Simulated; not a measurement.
Rock-salt LaSe, treated with PBE+SOC (plane waves, PAW).

Numerical settings: plane-wave cutoff 520 eV, PAW data made under PBE.

Computed at the level's own relaxed cell.

Give the computed volume per atom, bulk modulus, lattice parameter a and pressure derivative B′ of the bulk modulus.


* **volume per atom**: 28.46 Å³/atom
* **bulk modulus**: 68.5 GPa
* **lattice parameter a**: 6.106 Å
* **pressure derivative B′ of the bulk modulus**: 4.6

The computed numbers hold no vibrational or temperature effects.

It cost roughly 15 core-minutes of CPU time.
